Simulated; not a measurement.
Start from BeSe in the zinc blende structure (space group F-43m, No. 216).

```xyz
2
Lattice="0.0000 2.5645 2.5645 2.5645 0.0000 2.5645 2.5645 2.5645 0.0000" Properties=species:S:1:pos:R:3 pbc="T T T"
Se     3.8467     3.8467     3.8467
Be     0.0000     0.0000     0.0000
```

The other end (x = 1) is BeTe in the zinc blende structure (space group F-43m, No. 216): 22.00 Å³/atom, gap 1.84 eV.

Computed with PBEsol, no SOC.

Before the change:

- Band gap = 2.47 eV

The change: a fraction x = 0.5 of the Se sites is given to Te, ordered in a cell of 8 atoms (starting symmetry Cm) and fully relaxed.

Tabulated Pauling electronegativity and covalent radius: Se 2.55, 1.20 Å; Te 2.10, 1.38 Å.

Starting cell:

```yaml
crystal:
  lattice:
    - [0.00000, -2.68855, -2.68855]
    - [-2.68855, -2.68855, 5.37711]
    - [-5.37711, 2.68855, -2.68855]
  atoms:
    - { symbol: Te, position: [0.31250, 0.62500, 0.43750] }
    - { symbol: Se, position: [0.81250, 0.62500, 0.93750] }
    - { symbol: Se, position: [0.06250, 0.12500, 0.68750] }
    - { symbol: Te, position: [0.56250, 0.12500, 0.18750] }
    - { symbol: Be, position: [0.00000, 0.00000, 0.00000] }
    - { symbol: Be, position: [0.50000, 0.00000, 0.50000] }
    - { symbol: Be, position: [0.75000, 0.50000, 0.25000] }
    - { symbol: Be, position: [0.25000, 0.50000, 0.75000] }
```

### Question
What happens to the gap character, mixing energy, deviation of the volume from the linear and band gap?

### Answer
The gap character (in this cell's own zone, which can be folded) is indirect, Γ → Y₂; the mixing energy amounts to +29 meV/atom; the deviation of the volume from the linear (Vegard-type) interpolation is -0.4 %; the band gap falls by 0.68 eV, from 2.47 eV to 1.79 eV.

These are small ordered cells, not random alloys; other orderings at the same x differ. Spin-orbit coupling, missing from the scalar runs, can matter with Te. Stability against distortions was not tested. Labels are those of the standard path for the cell's own space group.
